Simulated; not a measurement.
A computed series for SrTiO3: response to strain

Base system: SrTiO₃ in the cubic perovskite structure (space group Pm-3m, No. 221; a = 3.9365 Å). Axes: x, y, z lie along the cube axes.

Strains are applied to the cell and any free atomic positions relax; under biaxial strain the out-of-plane vector relaxes too; under stress the whole cell relaxes.

Computed with PBE (plane waves to 420 eV, PAW, no SOC).

Notes on the quantities. energy relative to the base: free energy F; pressure: mean of the normal stresses, compression positive.

| variant | energy relative to the base | pressure | volume per atom | gap character |
|---|---|---|---|---|
| base | 0 meV/atom | 0.00 GPa | 12.20 Å³ | indirect, R → Γ |
| biaxial strain +0.75 %, plane normal [001], relaxed out of plane | +1.5 meV/atom | -1.69 GPa | 12.33 Å³ | indirect, A → Γ |
| biaxial strain +2.56 %, plane normal [001], relaxed out of plane | [?] | -5.24 GPa | 12.64 Å³ | indirect, A → Γ |
| isotropic strain −5.78 % | +0.239 eV/atom | 44.92 GPa | 10.20 Å³ | indirect, R → Γ |
| uniaxial strain ε_yy = +3.01 % | +9.7 meV/atom | -4.52 GPa | 12.57 Å³ | indirect, A → Γ |
| uniaxial strain ε_zz = +1.08 % | [?] | -1.76 GPa | 12.33 Å³ | indirect, A → Γ |
| uniaxial stress, 8 GPa compression along x | [?] | – | 12.04 Å³ | indirect, A → Γ |

### Question
What belongs in the blanks?

### Answer

- biaxial strain +2.56 %, plane normal [001], relaxed out of plane, energy relative to the base: +16 meV/atom
- uniaxial strain ε_zz = +1.08 %, energy relative to the base: +1.3 meV/atom
- uniaxial stress, 8 GPa compression along x, energy relative to the base: +7.7 meV/atom

Stability under load was not tested beyond the relaxation. All final runs are without spin polarisation. Many cubic perovskites are stable only at high temperature; tilts and polar distortions were not tested. Labels are those of the standard path for the cell's own space group.

The program is a first-principles code.
